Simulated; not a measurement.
Take CdS in the zinc blende structure (space group F-43m, No. 216; a = 5.927 Å) as the base. Axes: x, y, z lie along the cube axes.

All numbers come from PBE (PAW; 420 eV plane waves; no SOC).

Before the change:

* **Valence-band top at Γ**: 0.00, 0.00, 0.00 eV
* **Electron mass**: 0.12 mₑ (at Γ)

The change: uniaxial strain ε_zz = −2.50 %, all other strain components held at zero, atoms relaxed at fixed cell.

Problem. How does this affect the valence-band top at Γ, hole mass, energy relative to the base and electron mass?

Solution. The valence-band top at Γ (three highest levels, from the VBM) becomes 0.00, -0.07, -0.07 eV (base: 0.00, 0.00, 0.00 eV); the hole mass comes out as 0.13 mₑ along z, 0.78 mₑ across (at Γ); the energy increases by 3.4 meV/atom; the electron mass remains 0.12 mₑ (at Γ).

The levels and masses belong to the bands next to the band gap. Effective masses come from finite differences of ±0.01 Å⁻¹. Whether these cells are dynamically stable was not tested.
